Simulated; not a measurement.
**Worked sum: formation energy of ZnO (wurtzite, P6₃mc) from the elements**

This concerns the formation energy of ZnO (wurtzite, P6₃mc) from the elements. Reaction: Zn (hcp) + 1/2 O2 (gas) → ZnO (wurtzite). A negative value means that the right-hand side lies lower. The value is per atom of the solid.

ZnO (wurtzite, P6₃mc), 4 atoms in the cell, strained: lattice held at the given values. Conventional cell: a = 3.2373 Å, b = 3.2373 Å, c = 5.2221 Å, α = 90.00°, β = 90.00°, γ = 120.00°.

The program with PAW potentials; structures come from PBE relaxations, nuclei static, no net charge. The program runs with its default PAW set. Other levels take these structures. The lattices are those relaxed with PBE or held as stated, so at other levels the solids can be strained, which adds to the spread. A dispersion term (D3(BJ), or D4 for r2SCAN) was computed beside these levels and is taken off wherever the name lacks it.

Total energies of the cells in eV, at zero smearing width. They compare only within one column; the weights balance every element.

```csv
cell,atoms,weight,r2SCAN,PBEsol
ZnO (wurtzite),4,+1,-7789.85231,-7684.25720
Zn (hcp),2,−1,-6651.32185,-6561.77650
O2 (gas),2,−1,-1131.96020,-1116.56354
```

r2SCAN: (-7789.85231) − (-6651.32185) − (-1131.96020) = -6.570 eV; dividing by 4 atoms gives -1.64 eV/atom.

PBEsol: (-7684.25720) − (-6561.77650) − (-1116.56354) = -5.917 eV; dividing by 4 atoms gives -1.48 eV/atom.

What follows from the r2SCAN value: A formula unit of ZnO has 2 atoms, so it forms with -1.6426 × 2 = -3.285 eV, or -317.0 kJ/mol at 96.485 kJ/mol per eV.
